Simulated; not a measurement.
The reference is TiO$_{2}$ in the rutile structure (space group P4_2/mnm, No. 136; a = 4.592 Å, c = 2.939 Å). Axes: x, y, z lie along a, b, c of the conventional cell.

Modification: biaxial strain −2.15 %, plane normal [001], relaxed out of plane (Cartesian); in-plane vectors clamped, the third vector and the atoms free.

Levels (PAW, earlier PAW set): PBEsol (420 eV, no spin-orbit coupling); r2SCAN (500 eV, no SOC); HSE06 (420 eV, without spin-orbit coupling); PBEsol+SOC (420 eV, noncollinear with spin-orbit coupling).

One geometry, relaxed with PBEsol, under each level:

The valence-band top lists the three highest levels at Γ (Kramers pairs under SOC), from the VBM.

```csv
level,band gap,lowest conduction level above the VBM at special points,valence-band top at Γ,electron mass,hole mass,pressure
PBEsol,1.88 eV,Γ 1.88 eV; R 1.91 eV; M 1.95 eV; X 2.60 eV,"0.00, -0.45, -0.45 eV","0.55 mₑ out of plane, 1.1 mₑ in plane (at Γ)","2.2 mₑ out of plane, 1.8 mₑ in plane (at Γ)",5.69 GPa
r2SCAN,2.27 eV,Γ 2.27 eV; R 2.31 eV; M 2.33 eV; X 3.00 eV,–,–,–,8.13 GPa
HSE06,3.45 eV,Γ 3.45 eV; R 3.47 eV; M 3.51 eV,–,–,–,–
PBEsol+SOC,1.88 eV,Γ 1.88 eV; R 1.90 eV; M 1.95 eV; X 2.60 eV,"0.00, -0.44, -0.46 eV","0.55 mₑ out of plane, 1.1 mₑ in plane (at Γ)","2.2 mₑ out of plane, 1.8 mₑ in plane (at Γ)",5.69 GPa
```

Single points use the geometry relaxed with PBEsol. Their cutoffs differ, which shifts pressures a little. The spin-orbit shifts are approximate. Effective masses come from finite differences of ±0.01 Å⁻¹. No phonon test of stability was made. The runs without spin-orbit coupling are not spin-polarised.
